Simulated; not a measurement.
# GaP with two functionals, P on a Ga site (antisite)

Take a 16-atom supercell of GaP in the zinc blende structure (space group F-43m, No. 216; a = 5.506 Å) at its relaxed geometry as the base.

(Cell as relaxed with PBE.)

Levels (PAW): PBE (420 eV, no spin-orbit coupling); r2SCAN (500 eV, no spin-orbit coupling).

Each level relaxes its own structure.

It is then changed as follows: a neutral P on a Ga site (antisite), atoms relaxed at fixed cell, starting from a slightly rattled geometry.

```tsv
quantity	PBE	r2SCAN
largest displacement of a host atom from its site in the perfect cell	0.01 Å	0.01 Å
pressure	0.2 GPa	0.1 GPa
```

With both functionals the host atoms hardly move. Displacements of 0.01 Å are no larger than what the rattled start (0.02 Å) can leave behind, so they show no finer agreement than that. Neither level is exact; r2SCAN is the comparison here, not a measurement.

The cell is small, so the values are those of an ordered compound at a high defect concentration; dilute-limit values will differ. A case with no gap was solved on a k-mesh chosen for an insulator, which is coarse for it. Starting moments died away, wholly or in part, for P on a Ga site (antisite); another magnetic solution may exist.
